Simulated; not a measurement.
Band gap of corundum Ga2O3 (metastable phase) at several levels of theory

No measured gap is used here.

| level (code) | value (eV) | cell (Å³/atom) |
|---|---|---|
| LDA | 2.81 (indirect) | 9.61 |
| LDA+SOC | 2.81 (indirect) | 9.61 |
| BLYP | … | 9.61 |
| PBE | … | 9.61 |
| PBEsol+SOC | 2.80 (indirect) | 9.61 |
| PBE-D4 | 2.67 | 9.82 |
| rVV10 | 2.17 | 10.19 |
| r²SCAN | 3.58 (indirect) | 9.61 |
| r²SCAN+SOC | 3.58 (indirect) | 9.61 |
| B3LYP (VWN-RPA form) | … | 9.61 |
| HSE06+SOC | 4.65 (indirect) | 9.61 |

Problem. Fill in the missing entries.

Solution. 
- BLYP, value (eV): 2.97 (indirect)
- PBE, value (eV): 2.88 (indirect)
- B3LYP (VWN-RPA form), value (eV): 4.96 (indirect)

Computed values are for a static lattice. Spin–orbit coupling is included only where a level's name says +SOC; with heavier elements it mostly lowers gaps and can invert bands.  PBE-D4, rVV10: the gap is read on the k mesh or supercell of the run alone and can be too large. Values are at the measured cell (atoms relaxed with PBEsol); PBE-D4 at the level's own equilibrium cell; rVV10 at the level's own equilibrium cell. Cutoffs and k meshes differ between the levels. The program's density-functional and Hartree–Fock values are scalar-relativistic unless marked +SOC, with PAW data made under PBE.
